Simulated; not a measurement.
**PbSe: biaxial strain +1.00 %, plane normal [001], relaxed out of plane**

The parent structure is PbSe in the rock salt structure (space group Fm-3m, No. 225; a = 6.1016 Å). Axes: x, y, z lie along the cube axes.

Now apply this change: tensile biaxial strain of 1.00 % in the plane normal to [001], as in epitaxy on a mismatched substrate; the out-of-plane cell vector and the atoms relax.

Calculations: plane-wave PAW DFT at the PBEsol level (unnamed code 420 eV), no spin-orbit coupling. Settings: 9×9×9 k-points, 0.05 eV Fermi–Dirac smearing.

```csv
quantity,base,changed,shift
volume per atom,28.39 Å³,28.92 Å³,+0.524 Å³
shortest interatomic distance,3.051 Å,3.046 Å,-0.005 Å
energy relative to the base (free energy F),0 meV/atom,+2.5 meV/atom,+2.5 meV/atom
band gap,0.17 eV,0.22 eV,+0.058 eV
gap character,–,direct at N,–
hole mass,"0.072 mₑ along k, 0.094 mₑ across (at L)","0.090 mₑ out of plane, 0.10 mₑ in plane (at L)",–
"valley order (the lowest conduction-band minima on the path, energy above the VBM, named in the base's zone)","L along ⟨111⟩ 0.17 eV; a point along ⟨110⟩, about 0.6 Å⁻¹ from Γ 1.03 eV","L along [1-1-1] 0.22 eV; a point along [1-10], about 0.6 Å⁻¹ from Γ 1.07 eV",–
out-of-plane strain,–,-0.16 %,–
ratio −ε⊥/ε∥,–,0.16,–
```

Spin-orbit coupling, missing from the scalar runs, can matter with Pb. Masses are band curvatures over ±0.01 Å⁻¹ around the edge. Along k means along the line from Γ to the band edge. No phonon test of stability was made. The zero or small gap of PbSe can change with the level of theory. Labels are those of the standard path for the cell's own space group.
